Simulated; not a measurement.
Base system: MgS in the rock salt structure (space group Fm-3m, No. 225; a = 5.2297 Å). Axes: x, y, z lie along the cube axes.

Calculations: PBE/PAW, no spin-orbit coupling.

Strains are applied to the cell and any free atomic positions relax; under biaxial strain the out-of-plane vector relaxes too.

One change was made to it. Results:

The energy rises by 12 meV/atom; the valley order (the lowest conduction-band minima on the path, energy above the VBM, named in the base's zone) becomes X along [010] 2.68 eV; Γ 3.73 eV (base: X along ⟨100⟩ 2.76 eV; Γ 3.60 eV); the valence-band top at Γ (three highest levels, from the VBM) becomes 0.00, 0.00, -0.37 eV (base: 0.00, 0.00, 0.00 eV).

**Question.** What was done to the base?
(A) biaxial strain −2.50 %, plane normal [111], relaxed out of plane
(B) biaxial strain +0.42 %, plane normal [111], relaxed out of plane
(C) biaxial strain +0.83 %, plane normal [111], relaxed out of plane
(D) biaxial strain −2.08 %, plane normal [111], relaxed out of plane
(E) biaxial strain −1.67 %, plane normal [111], relaxed out of plane

**Answer.** A, biaxial strain −2.50 %, plane normal [111], relaxed out of plane. For comparison, the valley order in the other runs: biaxial strain −2.08 %, plane normal [111], relaxed out of plane gives X along [010] 2.70 eV; Γ 3.72 eV; biaxial strain +0.83 %, plane normal [111], relaxed out of plane gives X along [001] 2.66 eV; Γ 3.43 eV; biaxial strain +0.42 %, plane normal [111], relaxed out of plane gives X along [001] 2.71 eV; Γ 3.52 eV; biaxial strain −1.67 %, plane normal [111], relaxed out of plane gives X along [010] 2.72 eV; Γ 3.70 eV.

The levels and masses belong to the bands next to the band gap. No phonon test of stability was made.
